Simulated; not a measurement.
A structure of YSi2 (1 0 0) on Si0.875Ge0.125, ordered (0 0 1) (film strained to the substrate, started from cuts of the bulks and a machine-learned relaxation) off equilibrium:

```xyz
76
Lattice="7.7787 0.0000 0.0996 0.0000 7.7787 -0.0545 -2.8971 -4.0716 25.6295" Properties=species:S:1:pos:R:3 pbc="T T T"
Ge     3.7898     4.1246     5.0096
Ge    -0.0995     0.2353     4.9870
Si     3.7873     0.2354     5.0432
Si    -0.1020     4.1247     4.9662
Si     3.8894     2.2708     0.8527
Si     0.0001     6.1601     0.7756
Si     3.8890     6.1295     0.8240
Si    -0.0003     2.2402     0.8015
Si     5.8005     2.1609     2.3181
Si     1.9112     6.0502     2.2410
Si     1.9102     2.1619     2.2696
Si     5.7995     6.0512     2.2922
Si     5.7313     0.2268     3.6788
Si     1.8419     4.1161     3.6017
Si     1.8993     0.2254     3.6274
Si     5.7887     4.1147     3.6500
Ge     3.7004     4.1597    10.5102
Ge    -0.1890     0.2703    10.4876
Si     3.7005     0.2702    10.5335
Si    -0.1888     4.1595    10.4565
Si     3.7549     2.1667     6.4166
Si    -0.1344     6.0560     6.3396
Si     3.7548     6.1015     6.3892
Si    -0.1345     2.2122     6.3667
Si     5.6776     2.1949     7.8013
Si     1.7883     6.0842     7.7242
Si     1.7887     2.1964     7.7510
Si     5.6780     6.0857     7.7736
Si     5.6405     0.2610     9.1692
Si     1.7511     4.1503     9.0921
Si     1.7945     0.2614     9.1189
Si     5.6838     4.1507     9.1415
Si     3.6743     2.1974    11.9139
Si    -0.2150     6.0867    11.8368
Si     3.6746     6.1426    11.8857
Si    -0.2147     2.2533    11.8631
Si     5.5991     2.2359    13.3005
Si     1.7098    -1.6534    13.2780
Si     1.7094     2.2349    13.2504
Si     5.5987    -1.6544    13.3275
Si     5.5694     0.3000    14.6710
Si     1.6801     4.1894    14.5939
Si     1.6673     0.3008    14.6197
Si     5.5567     4.1901    14.6423
Y      5.2315     4.2184    18.7757
Y      1.3406     4.2189    18.7263
Y      5.2299     0.3295    18.8034
Y      1.3422     0.3291    18.7531
Si     3.5761     0.3105    16.0165
Si    -0.3062     0.3080    15.9752
Si     3.5831     4.1973    15.9978
Si    -0.3133     4.1998    15.9394
Si     3.4039    -1.6229    17.3883
Si    -0.4824    -1.6302    17.3397
Si     3.4070     2.2591    17.3622
Si    -0.4855     2.2664    17.3112
Y      4.9918     2.2958    22.2834
Y      1.1028     2.2949    22.2348
Y      4.9921    -1.5944    22.3119
Y      1.1025    -1.5935    22.2608
Si     3.3000    -1.6100    19.8137
Si    -0.5898    -1.6077    19.7640
Si     3.2995     2.2816    19.7866
Si    -0.5893     2.2794    19.7366
Si     3.0409    -3.5451    21.1969
Si    -0.8476    -3.5465    21.1475
Si     3.0418     0.3428    21.1701
Si    -0.8484     0.3442    21.1199
Si     3.0325    -3.5373    23.5796
Si    -0.8523    -3.5349    23.5287
Si     3.0370     0.3544    23.5513
Si    -0.8568     0.3520    23.5026
Si     2.9661     2.3072    24.8623
Si    -0.9235     2.3096    24.8089
Si     2.9658    -1.5797    24.8860
Si    -0.9233    -1.5821    24.8397
```

Computed with PBE (plane waves to 420 eV, PAW). Spin–orbit coupling is left out; the runs are not spin-polarised. Its k-point mesh 4×4×1, Fermi–Dirac width 0.05 eV.

### Question
What forces act on the atoms (eV/Å, in the order given), and what is the pressure?

### Answer
```
atom      Fx      Fy      Fz
----  ------  ------  ------
Ge1    0.067   0.013   0.043
Ge2    0.067   0.013   0.043
Si3    0.078   0.010   0.082
Si4    0.078   0.010   0.082
Si5   -0.200   0.103  -0.170
Si6   -0.200   0.103  -0.170
Si7   -0.193  -0.063  -0.173
Si8   -0.193  -0.063  -0.173
Si9    0.066   0.001   0.046
Si10   0.066   0.001   0.046
Si11   0.083   0.024   0.046
Si12   0.083   0.024   0.046
Si13  -0.128  -0.007   0.125
Si14  -0.128  -0.007   0.125
Si15  -0.072   0.006   0.132
Si16  -0.072   0.006   0.132
Ge17  -0.012   0.005   0.036
Ge18  -0.012   0.005   0.036
Si19  -0.019   0.009  -0.017
Si20  -0.019   0.009  -0.017
Si21  -0.011  -0.017   0.027
Si22  -0.011  -0.017   0.027
Si23  -0.009   0.010   0.028
Si24  -0.009   0.010   0.028
Si25   0.032   0.021  -0.031
Si26   0.032   0.021  -0.031
Si27   0.027   0.009  -0.028
Si28   0.027   0.009  -0.028
Si29  -0.014  -0.009   0.025
Si30  -0.014  -0.009   0.025
Si31   0.035  -0.010   0.026
Si32   0.035  -0.010   0.026
Si33  -0.016  -0.018   0.002
Si34  -0.016  -0.018   0.002
Si35  -0.023   0.016   0.006
Si36  -0.023   0.016   0.006
Si37  -0.001  -0.012  -0.013
Si38  -0.001  -0.012  -0.013
Si39  -0.001   0.014  -0.013
Si40  -0.001   0.014  -0.013
Si41  -0.097   0.007   0.006
Si42  -0.097   0.007   0.006
Si43  -0.089   0.000  -0.008
Si44  -0.089   0.000  -0.008
Y45   -0.049  -0.022   0.131
Y46   -0.026  -0.031   0.133
Y47   -0.026  -0.031   0.133
Y48   -0.049  -0.022   0.131
Si49   0.164  -0.016  -0.254
Si50   0.089   0.001  -0.205
Si51   0.089   0.001  -0.205
Si52   0.164  -0.016  -0.254
Si53  -0.217   0.012   0.251
Si54  -0.228   0.037   0.250
Si55  -0.228   0.037   0.250
Si56  -0.217   0.012   0.251
Y57    0.161  -0.015  -0.532
Y58    0.155  -0.022  -0.539
Y59    0.155  -0.022  -0.539
Y60    0.161  -0.015  -0.532
Si61  -0.213   0.009   0.160
Si62  -0.216  -0.006   0.169
Si63  -0.216  -0.006   0.169
Si64  -0.213   0.009   0.160
Si65   0.270  -0.013  -0.229
Si66   0.277  -0.001  -0.255
Si67   0.277  -0.001  -0.255
Si68   0.270  -0.013  -0.229
Si69   0.038  -0.008  -0.076
Si70   0.020  -0.024  -0.081
Si71   0.020  -0.024  -0.081
Si72   0.038  -0.008  -0.076
Si73   0.135   0.004   0.446
Si74   0.138  -0.016   0.454
Si75   0.138  -0.016   0.454
Si76   0.135   0.004   0.446
```

Pressure: -0.16 GPa.
